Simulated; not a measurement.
The structure below was relaxed with PBEsol, spin-orbit coupling left out.

```
MgNbO3
1.0
    3.96007     0.00000     0.00000
    0.00000     3.96007     0.00000
    0.00000     0.00000     3.96007
Mg Nb O
1 1 3
Direct
  0.00000   0.00000   0.00000
  0.50000   0.50000   0.50000
  0.00000   0.50000   0.50000
  0.50000   0.50000   0.00000
  0.50000   0.00000   0.50000
```

### Question
Find the space group and the Wyckoff positions.

### Answer
Space group Pm-3m (No. 221); a = b = c = 3.9601 Å, α = β = γ = 90.00°

```csv
atom,site,symmetry,x,y,z
Mg,1a,m-3m,0.0000,0.0000,0.0000
Nb,1b,m-3m,0.5000,0.5000,0.5000
O,3c,4/mm.m,0.0000,0.5000,0.5000
```

### Question
Describe the coordination.

### Answer
The crystal has 5 atoms in its conventional cell. Cell: a = b = c = 3.9601 Å, α = β = γ = 90.00°. Mg sits in the 12-fold cage of the perovskite, with 12 O at 2.800 Å, which fall just outside the rule below. Nb is coordinated by 6 O at 1.980 Å (octahedral). O is surrounded by 2 Nb at 1.980 Å (linear). (Neighbours: up to the widest gap in distance over summed covalent radii, below 1.35, at either atom; cation-cation and far metal-metal contacts left out.)

Stability against distortions was not tested. No Hubbard U is applied, and correlation can decide whether such a compound is a metal. All final runs are without spin polarisation. An odd electron count without spin: MgNbO3. The cell was made from NaNbO3 by this change: Na → Mg; the result is a hypothetical phase, not in the database extracts checked. Many cubic perovskites are stable only at high temperature; tilts and polar distortions were not tested.
